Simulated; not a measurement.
The reference is V₃Ge in the A15 (Cr3Si type) structure (space group Pm-3n, No. 223; a = 4.738 Å; weakly magnetic (sensitive to the mesh)). Axes: x, y, z lie along the cube axes.

Computed with r2SCAN, PAW, 500 eV (no spin-orbit coupling), earlier PAW set.

Base values:

* **Pressure**: 0.0 GPa
* **Shortest interatomic distance**: 236.9 pm

Modification: biaxial strain −1.71 %, plane normal [110], relaxed out of plane (Cartesian); in-plane vectors clamped, the third vector and the atoms free.

### Question
Predict the new energy relative to the base, pressure and shortest interatomic distance.

### Answer
The energy grows by 7.0 meV/atom; the pressure (mean of the normal stresses, compression positive) goes from zero to 3.5 GPa; the shortest interatomic distance drops by 4.05 pm (236.9 pm → 232.9 pm).

The magnetic state is the one reached from the starting moments; the real material's order can differ, and small cells can't hold many antiferromagnetic ones. Without a gap, meshes like the base's 10×10×10 leave anisotropic stresses uncertain by several tenths of a GPa, and small strain energies with them. Whether these cells are dynamically stable was not tested.
